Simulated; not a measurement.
N on the 1x1 (10-10) surface of wurtzite GaN (cut with top plane Ga + N), one in a 2x1 cell, started at the site 'top N'

These are r2SCAN, at the PBE geometry and the start's symmetry (plane waves to 500 eV, PAW) values and carry that method's errors.

Set-up: 33 atoms, 9.3 Å thick at the start under the adsorbate (thin: gaps and levels are the slab's own); mesh 3x4x1; 0.01 eV smearing; dipole correction on; single point; on the structure that PBE left under its start's symmetry; spin-polarised, ending with about 1.1 μB a cell, a value that depends on the mesh; orders that need a larger cell were not tried, no spin-orbit, no U, no dispersion correction. The slab shows no gap on its mesh. The program's check for a lower electronic state was not made. At the end it is bonded to Ga + N. In PBE it is, or lies within 0.03 eV of, the lowest of the starts that converged; the order may differ at this level.

```
Property                                                                                                                                                 Value
---------------------------------------------------------------------------------------------------------------  ---------------------------------------------
energy of the end state, in which the adsorbate paired with a surface N atom, against ½ N2(g) at the same level                                        2.47 eV
work function of the top face                                                                                                                          4.70 eV
change of the step from the bottom to the top vacuum level, against the clean slab                                                                     0.67 eV
height of the binding atom over the mean of the host atoms within 0.3 Å of the top one                                                                 1.002 Å
note                                                                                                             the adsorbate left its starting site by 0.5 Å
cost                                                                                                                                    roughly 9 core-minutes
```

A negative adsorption energy means that the adsorbate is more stable on the surface than in its reference.
